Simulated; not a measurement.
Consider BeTe in the zinc blende structure (space group F-43m, No. 216; a = 5.657 Å). Axes: x, y, z lie along the cube axes.

Calculations: r2SCAN (PAW, spin-orbit coupling left out).

For the base:

| Item | Value |
|---|---|
| Electron mass | 2.1 mₑ along k, 0.25 mₑ across (at X) |
| Valence-band top at Γ | 0.00, 0.00, 0.00 eV |

Now apply this change: the cell is compressed by 3.00 % along z with no lateral relaxation; the atoms relax in the strained cell.

Problem. What happens to the electron mass?

Solution. The electron mass goes from 2.1 mₑ along k, 0.25 mₑ across (at X) to 2.0 mₑ along k, 0.26 mₑ across (at X).

Problem. How does this affect the valence-band top at Γ?

Solution. The valence-band top at Γ (three highest levels, from the VBM) goes from 0.00, 0.00, 0.00 eV to 0.00, -0.16, -0.16 eV.

Problem. Estimate the effect on the energy relative to the base.

Solution. The energy increases by 6.6 meV/atom.

Spin-orbit coupling, missing from the scalar runs, can matter with Te. The levels and masses belong to the bands next to the band gap. Masses are band curvatures over ±0.01 Å⁻¹ around the edge. Along k means along the line from Γ to the band edge. No phonon test of stability was made.
